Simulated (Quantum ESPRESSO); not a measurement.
Troubleshooting Quantum ESPRESSO: a failed run on TlBr (Pm-3m, 2 atoms in the cell). The aim is a self-consistent single point with DFT, PBE, plane waves, SSSP 1.1.2 precision (PBE) pseudopotentials.

Cell that was meant: a = 3.9143 Å, b = 3.9143 Å, c = 3.9143 Å, α = 90.00°, β = 90.00°, γ = 90.00°.

Part of the input:

```fortran
    occupations = 'smearing'
    smearing = 'gauss'
    degauss = 0.00147
    conv_thr = 1.0d-10
/
&electrons
/
ATOMIC_SPECIES
Tl   204.3800  Tl_pbe_v1.2.uspp.F.UPF
Br    79.9040  br_pbe_v1.4.uspp.F.UPF
```

Output, abridged:

```
     This program is part of the open-source Quantum ESPRESSO suite
     for quantum simulation of materials; please cite

 %%%%%%%%%%%%%%%%%%%%%%%%%%%%%%%%%%%%%%%%%%%%%%%%%%%%%%%%%%%%%%%%%%%%%%%%%%%%%%
     Error in routine  read_namelists (1):
      bad line in namelist &system: "    conv_thr = 1.0d-10" (error could be in the previous line)
 %%%%%%%%%%%%%%%%%%%%%%%%%%%%%%%%%%%%%%%%%%%%%%%%%%%%%%%%%%%%%%%%%%%%%%%%%%%%%%

     stopping ...
```

**Question.** From the messages shown, name the fault and mend the input.

**Answer.** The fault is a keyword in the wrong namelist. Each namelist knows its own keys alone. To fix it, move `conv_thr` from `&system` to `&electrons`. The program stopped before any SCF iteration.

An input that runs soundly differs in these lines (not the only fix; some lines may just follow from the change or write a value another way):
```diff
     degauss = 0.00147
-    conv_thr = 1.0d-10
 /
 &electrons
+    conv_thr = 1.0d-10
 /
```

With that input, the run converged in 9 iterations: free energy E − TS -2611.3804 eV; top of the valence band (on the code's own zero) 5.80 eV; gap on the k-point mesh 2.23 eV; pressure 2.64 GPa (DFT, PBE, plane waves, SSSP 1.1.2 precision (PBE) pseudopotentials).

On the sound input: the starting cell comes from a database of computed structures (which also holds hypothetical and non-ambient phases and stackings), without a prior relaxation at this level. Its lattice was rescaled by a random factor within 2.5 % of one. Spin-orbit coupling is off.
